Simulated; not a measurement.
Cell of (GaSb)7/(HgS)7 zinc blende (110) superlattice on InP (HgS held in this type, which need not be the stable form), with its geometry taken from a PBE run:

```xyz
28
Lattice="4.2147 0.0000 0.0000 0.0000 5.9557 0.0000 0.0000 0.0000 30.6622" Properties=species:S:1:pos:R:3 pbc="T T T"
Ga     0.0000    -0.2233    -0.1107
Sb     2.1074     1.3140     0.0614
Ga     2.1074     2.7191     2.2972
Sb     0.0000     4.2837     2.1835
Ga     0.0000    -0.2668     4.4677
Sb     2.1074     1.2956     4.5267
Ga     2.1074     2.7250     6.7589
Sb     0.0000     4.2877     6.7589
Ga     0.0000    -0.2668     9.0502
Sb     2.1074     1.2956     8.9912
Ga     2.1074     2.7191    11.2206
Sb     0.0000     4.2837    11.3343
Ga     0.0000    -0.2233    13.6286
Sb     2.1074     1.3140    13.4565
Hg     2.1074     3.0489    15.5604
S      0.0000     4.6514    15.6937
Hg     0.0000     0.2813    17.8482
S      2.1074     1.7508    17.8410
Hg     2.1074     3.2146    19.9747
S      0.0000     4.7155    19.9453
Hg     0.0000     0.2226    22.0901
S      2.1074     1.7304    22.0901
Hg     2.1074     3.2146    24.2054
S      0.0000     4.7155    24.2348
Hg     0.0000     0.2813    26.3319
S      2.1074     1.7508    26.3391
Hg     2.1074     3.0489    28.6197
S      0.0000     4.6514    28.4864
```

All values below come from HSE06 with spin-orbit coupling (plane waves to 420 eV, PAW).  Its k-point mesh 4×3×1, Fermi–Dirac width 0.01 eV. HSE06 ran on meshes of its own (4×3×1); its edges and gaps are taken over the mesh and over extra points off it, mostly where PBE has its edges.

Problem. Give the plane-averaged electrostatic potential energy of an electron along the normal (the smooth PAW potential), about its mean over the cell.

Solution. (z (Å), V (eV)): (0.000, -2.31); (0.568, -0.15); (0.994, 2.67); (1.562, 0.51); (2.129, -2.28); (2.555, -1.74); (3.123, 2.25); (3.691, 1.62); (4.117, -1.52); (4.685, -2.24); (5.110, -0.07); (5.678, 2.99); (6.246, -0.78); (6.672, -2.41); (7.240, -0.99); (7.808, 2.93); (8.233, 1.36); (8.801, -2.16); (9.369, -1.67); (9.795, 1.35); (10.363, 2.47); (10.931, -1.60); (11.356, -2.32); (11.924, 0.25); (12.350, 2.84); (12.918, 0.09); (13.486, -2.29); (13.912, -1.41); (14.479, 2.55); (15.047, -0.24); (15.473, -3.30); (16.041, -1.56); (16.609, 4.25); (17.035, 3.04); (17.602, -2.80); (18.170, -2.32); (18.596, 2.32); (19.164, 2.82); (19.590, -1.94); (20.158, -2.94); (20.725, 2.48); (21.151, 3.87); (21.719, -1.93); (22.287, -2.94); (22.713, 0.80); (23.281, 3.86); (23.848, -1.93); (24.274, -3.27); (24.842, 0.79); (25.410, 3.76); (25.836, -0.72); (26.404, -3.31); (26.829, -0.77); (27.397, 4.44); (27.965, 0.38); (28.391, -3.11); (28.959, -1.96); (29.527, 2.84); (29.952, 0.72); (30.520, -2.21)
